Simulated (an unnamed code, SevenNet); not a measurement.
For ZnCl2 (P4₂/nmc, No. 137), the machine-learned potential SevenNet-0 (trained on PBE and PBE+U data) gives:

| Property | Value |
|---|---|
| lattice parameter a | 3.736 Å |
| c axis length | 13.978 Å |

What does LDA (plane waves, PAW; the unnamed code) give for the same quantities?


- lattice constant a: 3.591 Å (falls by 3.9 %)
- lattice parameter c: 10.277 Å (decreases by 26 %)

Changes are worked out from the printed values.

Unless a cell is named, each level is at its own relaxed cell (SevenNet-0 32.52, LDA 22.09 Å³/atom).

Caveats: LDA has no dispersion term either, though it tends to give short spacings of layers, chains or molecules (LDA); this ZnCl2 structure is layered, and the long c axis comes from a wider gap between nearly unchanged layers, with no dispersion term in the training data (SevenNet-0); the cell moved over 20 % in volume from its start (SevenNet-0). The unnamed code's density-functional and Hartree–Fock values are scalar-relativistic unless marked +SOC, with PAW data made under PBE.
